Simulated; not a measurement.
Response to strain in KBr

Consider KBr in the rock salt structure (space group Fm-3m, No. 225; a = 6.549 Å). Axes: x, y, z lie along the cube axes.

Strains are applied to the cell and any free atomic positions relax.

Computed with PBEsol, no spin-orbit coupling.

Candidates:
(a) uniaxial strain ε_zz = +1.50 %
(b) uniaxial strain ε_zz = −2.00 %
(c) uniaxial strain ε_zz = −0.50 %
(d) uniaxial strain ε_zz = −2.50 %

Notes on the quantities. energy relative to the base: free energy F.

Q: Order them by energy relative to the base, highest first.

A: (d) uniaxial strain ε_zz = −2.50 % (+2.9 meV/atom), (b) uniaxial strain ε_zz = −2.00 % (+1.8 meV/atom), (a) uniaxial strain ε_zz = +1.50 % (+0.8 meV/atom), (c) uniaxial strain ε_zz = −0.50 % (+0.1 meV/atom)

No phonon test of stability was made.
